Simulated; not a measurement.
Surface energy of the (110) surface of rock-salt AgCl in its 1x1 cell (cut with top plane Ag + Cl, bottom plane Ag + Cl), outermost plane spacing 1.98 Å in the ideal cut, worked from total energies, which count from the potentials' own zero.

Calculation: LDA, at the PBE geometry (plane waves to 420 eV, PAW).

Slab: 14 atoms, Ag7Cl7, 11.9 Å thick at the start; k 7x5x1, smearing 0.025 eV, dipole-corrected; single point; on the structure that PBE left under its start's symmetry; no spin, no spin-orbit, no U.

```csv
quantity,value
"slab, Ag7Cl7",-59518.0919 eV
"bulk cell, AgCl, on the slab's in-plane mesh",-8502.7874 eV
area of one face,22.254 Å²
```

Q: What surface energy follows, as the mean over the slab's two faces?

A: the slab holds N = 7 bulk cells, so E(slab) − N·E(bulk) = 1.420 eV. Divided by 2A = 44.51 Å² this is 31.9 meV/Å², and with 1 eV/Å² = 16.02 J/m², γ = 0.51 J/m².
